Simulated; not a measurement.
**NiAl (Cmmm): band-structure transport figures**

Input:

```xyz
2
Lattice="2.8562 -0.0055 0.0000 -0.0055 2.8562 0.0000 0.0000 0.0000 2.8673" Properties=species:S:1:pos:R:3 pbc="T T T"
Al     1.4254     1.4254     1.4337
Ni     0.0000     0.0000     0.0000
```

Method: PBEsol, rigid bands (plane waves, PAW, scalar-relativistic). Condition of this run: uniaxial stress along [110] of 1 GPa (compression positive) (the target of the relaxation). How the cell was made: cell and atoms relaxed with PBEsol, then loaded as said.

```
Property                                                          Result
------------------------------------  ----------------------------------
density of states at the Fermi level  0.807 states/(eV·cell), both spins
bare Sommerfeld coefficient                    0.95 mJ/(mol of atoms·K²)
Drude plasma energy                                               7.2 eV
root-mean-square Fermi velocity                                7.6e5 m/s
resistivity times τ                                     9.3 ×10⁻²² Ω·m·s
```

A metal at this level (no band gap); rigid bands, thermally averaged at 300 K, both spins. Spin-orbit coupling is left out. τ is one relaxation time for all states.

Treated as nonmagnetic (a ferromagnetic start lost its moment, other orders weren't tried): NiAl (Cmmm).
